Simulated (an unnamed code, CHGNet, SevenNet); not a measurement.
## 1T (CdI2-type) MgCl2: properties by level of theory

```csv
level (code),lattice constant a (Å),lattice parameter c (Å)
CHGNet 0.3.0 (CHGNet),3.711,6.112
CHGNet-r²SCAN (CHGNet),3.646,5.974
SevenNet-l3i5 (SevenNet),3.680,6.695
PBEsol (unnamed code),3.620,6.354
PBE-D3(BJ) (unnamed code),3.623,5.860
```

Caveats: the cell comes from a level without a dispersion term, which matters for the spacing of layers, chains or molecules (PBEsol). The unnamed code's density-functional and Hartree–Fock values are scalar-relativistic unless marked +SOC, with PAW data made under PBE.

The computed numbers hold no vibrational or temperature effects.

The unnamed code is a quantum-chemistry and plane-wave program.
